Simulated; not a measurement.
# Li2S: response to strain

The parent structure is Li2S in the anti-fluorite structure (space group Fm-3m, No. 225).

```
CELL_PARAMETERS angstrom
      0.00000     2.85283     2.85283
      2.85283     0.00000     2.85283
      2.85283     2.85283     0.00000
ATOMIC_POSITIONS crystal
  Li 0.25000 0.25000 0.25000
  Li 0.75000 0.75000 0.75000
  S  0.00000 0.00000 0.00000
```

Cartesian axes are those of the cell as printed.

Strains are applied to the cell and any free atomic positions relax.

Computed with PBE, no SOC.

Notes on the quantities. energy relative to the base: free energy F.

```tsv
change	band gap	energy relative to the base	smallest direct gap	shortest interatomic distance
base	3.39 eV	0 meV/atom	4.25 eV	2.471 Å
tensor shear ε_xy = +1.14 %	3.35 eV	+0.8 meV/atom	4.19 eV	2.456 Å
tensor shear ε_xy = +2.00 %	3.31 eV	+2.6 meV/atom	4.14 eV	2.445 Å
tensor shear ε_xy = +1.43 %	3.34 eV	+1.3 meV/atom	4.18 eV	2.452 Å
tensor shear ε_xy = +0.29 %	3.38 eV	+0.1 meV/atom	4.24 eV	2.467 Å
tensor shear ε_xy = +0.57 %	3.37 eV	+0.2 meV/atom	4.22 eV	2.463 Å
tensor shear ε_xy = +1.71 %	3.32 eV	+1.9 meV/atom	4.16 eV	2.448 Å
tensor shear ε_xy = +0.86 %	3.36 eV	+0.5 meV/atom	4.21 eV	2.459 Å
```

No phonon test of stability was made.
